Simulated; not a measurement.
A geometry from early in the relaxation of the (0001) surface of alpha Ga2O3 (a metastable polymorph) in its 1x1 cell (cut with top plane Ga, bottom plane Ga), relaxed from an ideal cut (the real face may reconstruct), outermost plane spacing 0.61 Å in the ideal cut (one of several cuts of this face), with 2 Ga a cell over the bulk's ratio, from a spin-polarised start.

Host crystal: alpha Ga2O3, with a band gap (PBE, scalar-relativistic without spin-orbit coupling).

```yaml
crystal:
  lattice:
    - [5.05783, 0.00000, 0.00000]
    - [-2.52891, 4.38021, 0.00000]
    - [0.00000, 0.00000, 28.00000]
  atoms:
    - { symbol: Ga, position: [0.00000, 0.00000, 0.28632] }
    - { symbol: Ga, position: [0.33333, 0.66667, 0.30822] }
    - { symbol: O, position: [0.30313, 0.30313, 0.33782] }
    - { symbol: O, position: [0.00000, 0.69687, 0.33782] }
    - { symbol: O, position: [0.69687, 0.00000, 0.33782] }
    - { symbol: Ga, position: [0.66667, 0.33333, 0.36741] }
    - { symbol: Ga, position: [0.00000, 0.00000, 0.38931] }
    - { symbol: O, position: [0.96979, 0.33333, 0.41891] }
    - { symbol: O, position: [0.66667, 0.63646, 0.41891] }
    - { symbol: O, position: [0.36354, 0.03021, 0.41891] }
    - { symbol: Ga, position: [0.33333, 0.66667, 0.44850] }
    - { symbol: Ga, position: [0.66667, 0.33333, 0.47041] }
    - { symbol: O, position: [0.63646, 0.96979, 0.50000] }
    - { symbol: O, position: [0.33333, 0.36354, 0.50000] }
    - { symbol: O, position: [0.03021, 0.66667, 0.50000] }
    - { symbol: Ga, position: [0.00000, 0.00000, 0.52959] }
    - { symbol: Ga, position: [0.33333, 0.66667, 0.55150] }
    - { symbol: O, position: [0.30313, 0.00000, 0.58109] }
    - { symbol: O, position: [0.00000, 0.30313, 0.58109] }
    - { symbol: O, position: [0.69687, 0.69687, 0.58109] }
    - { symbol: Ga, position: [0.66667, 0.33333, 0.61069] }
    - { symbol: Ga, position: [0.00000, 0.00000, 0.63259] }
    - { symbol: O, position: [0.96979, 0.63646, 0.66218] }
    - { symbol: O, position: [0.66667, 0.03021, 0.66218] }
    - { symbol: O, position: [0.36354, 0.33333, 0.66218] }
    - { symbol: Ga, position: [0.33333, 0.66667, 0.69178] }
    - { symbol: Ga, position: [0.66667, 0.33333, 0.71368] }
```

Model: 27-atom slab, Ga12O15, 12.0 Å thick at the start, 6x6x1 mesh, Fermi-Dirac 0.025 eV, dipole correction, one frame; held to the start's symmetry, so lower structures may exist; spin-polarised from one start with parallel moments (other orders not tried), no spin-orbit, no U.

**Question.** Which of the free atoms feel forces over three tenths of the largest in PBE, and what are they?

**Answer.** 

| atom | Fx (eV/Å) | Fy | Fz |
|---|---|---|---|
| Ga1 | 0.00 | 0.00 | -0.60 |
| Ga27 | 0.00 | 0.00 | 0.60 |
| O3 | 0.45 | -0.06 | 0.22 |
| O4 | -0.28 | -0.36 | 0.22 |
| O5 | -0.17 | 0.42 | 0.22 |
| O23 | -0.28 | 0.36 | -0.22 |
| O24 | 0.45 | 0.06 | -0.22 |
| O25 | -0.17 | -0.42 | -0.22 |
| Ga2 | 0.00 | 0.00 | -0.46 |
| Ga26 | 0.00 | 0.00 | 0.46 |
| Ga7 | 0.00 | 0.00 | 0.21 |
| Ga21 | 0.00 | 0.00 | -0.21 |
